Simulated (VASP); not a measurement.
## Mg3Sb2: stress against strain

Mg3Sb2 (a-la2o3, P-3m1, 25.833 Å³/atom and stress up to 0.05 GPa in the relaxed cell, c along z) under an equal strain ε along x and y, with z held. PBEsol in VASP (plane waves, PAW), 480 eV, 8×8×4 Γ-centred mesh, Gaussian smearing 0.05 eV; ions are relaxed, or left where forces stay under 0.02 eV/Å, within the symmetry of each cell. Stress is positive for a compressed cell.

Here s stands for strain and y for stress xx.

| strain (%) | stress xx (GPa) |
|---|---|
| -1.50 | 1.80 |
| -1.00 | 1.15 |
| -0.50 | 0.53 |
| 0.00 | -0.05 |
| 1.00 | -1.17 |
| 1.50 | -1.67 |
| 3.00 | ? |

Taking a straight line for y over the 6 complete rows: Means: s -0.083333, y 0.098. About the means, the sum of products is -7.7408 and the sum of squares of s is 6.7083; the slope is their ratio. Least squares gives y = 0.002 - 1.1539·s. Residuals (row less fit): 0.067, -0.006, -0.049, -0.052, -0.018, 0.059; standard error 0.058 (degrees of freedom: 4). The slope gives the elastic constants C11 + C12 = 115 ± 2 GPa (± standard error of the fit, which holds the terms cut off).

Q: What does the fit predict for y at s = 3.00, and how far is the calculated value from it?

A: y = 0.002 - 1.1539 × 3.0 = -3.460 GPa. The calculation gives -3.04 GPa, 0.420 GPa above the prediction (8.7 % of the range of y in the table). The row lies outside the fitted rows, so this is an extrapolation. From the scatter of the fitted rows alone, a prediction at this place has a standard error of 0.093 GPa, so the miss is 4.5 times that.

A polynomial of degree 2 through the 11 other runs of the series gives -3.03 there, so most of the miss is curvature that the fit leaves out. This level leaves no gap over 0.05 eV at strain 3.00 %. Spin-orbit coupling is left out, which can shift these values for the heavy elements here. Rows are the converged runs of the series near zero and its far end, less any whose ions stayed unrelaxed beside relaxed ones; series whose fitted rows scatter by over a few per cent of the range, as at a crossing or softening among them, aren't shown in this form. Most that stay on the fit to the last digits aren't either.
